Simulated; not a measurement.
The parent structure is BN in the zinc blende structure (space group F-43m, No. 216; a = 3.606 Å).

It is then changed as follows: a fraction x = 0.333 of the B sites is given to Ga, ordered in a cell of 6 atoms (starting symmetry P3m1) and fully relaxed.

The other end (x = 1) is GaN in the zinc blende structure (space group F-43m, No. 216): 11.38 Å³/atom, gap 1.70 eV (both with PBEsol, which underestimates gaps); this end may not be an ambient phase.

Levels (PAW): PBEsol (420 eV, spin-orbit coupling left out); r2SCAN (500 eV, spin-orbit coupling left out); HSE06 (420 eV, no SOC).

One geometry, relaxed with PBEsol, under each level:

| level | band gap | pressure |
|---|---|---|
| PBEsol | 2.52 eV | 0.00 GPa |
| r2SCAN | 3.10 eV | 1.00 GPa |
| HSE06 | 3.85 eV | – |

Single points use the geometry relaxed with PBEsol. Their cutoffs differ, which shifts pressures a little. The hybrid gap comes from the SCF mesh plus the semilocal run's edge points and a few special points and is an upper bound. These are small ordered cells, not random alloys; other orderings at the same x differ. Whether these cells are dynamically stable was not tested. This is not the structure that GaN has at room temperature and ambient pressure.
